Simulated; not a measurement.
Results of r²SCAN (plane waves, PAW) for AlB2-type MgB2.

Run with plane-wave cutoff 600 eV, 24×24×18 k mesh (along the axes of the cell as run), Fermi–Dirac smearing of 0.088 eV width (set automatically), scalar-relativistic PAW data made under PBE.

Computed at the level's own relaxed cell.

Elastic tensor (GPa, Voigt notation, ions relaxed):

```
  454.3    49.8    30.7     0.0     0.0     0.0
   49.8   454.3    30.7     0.0     0.0     0.0
   30.7    30.7   283.8     0.0     0.0     0.0
    0.0     0.0     0.0    76.5     0.0     0.0
    0.0     0.0     0.0     0.0    76.5     0.0
    0.0     0.0     0.0     0.0     0.0   202.2
```

Problem. Work out the Voigt, Reuss and Hill averages of the bulk and shear moduli, Young's modulus and Poisson's ratio from the printed constants.

Solution. K_V = [C11 + C22 + C33 + 2(C12 + C13 + C23)]/9 = [1192.4 + 2 × 111.2]/9 = 157.2 GPa. G_V = [1192.4 − 111.2 + 3 × 355.2]/15 = 143.1 GPa. From the compliances S = C⁻¹, K_R = 148.8 and G_R = 117.1 GPa. Hill means: K = 153.0, G = 130.1 GPa. E = 9KG/(3K + G) = 304 GPa, ν = (3K − 2G)/(6K + 2G) = 0.17, K/G = 1.18.
